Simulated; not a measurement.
Fe_Zn in zinc-blende ZnS: one set of geometries, relaxed with PBE, evaluated (PAW, plane waves to 420 eV, 500 eV under r2SCAN) with PBE, r2SCAN.

Details: 64-site cell; 2×2×2 shifted k-points; start: the Zn site; charged states image-corrected; no Hubbard U; finite-size errors of tenths of an eV.

| quantity | PBE | r2SCAN |
|---|---|---|
| host gap (eV) | 2.01 | ___ |
| neutral formation energy against bcc Fe, ferromagnetic, hcp Zn (eV) | 1.46 | ___ |
| largest moment on one atom at charge 0 (μB) | 3.15 | ___ |

Question: Given the lower rungs, what does r2SCAN give?

Answer: 
- host gap (eV), r2SCAN: 2.56
- neutral formation energy against bcc Fe, ferromagnetic, hcp Zn (eV), r2SCAN: 1.15
- largest moment on one atom at charge 0 (μB), r2SCAN: 3.31

The program is a quantum-chemistry and plane-wave code.
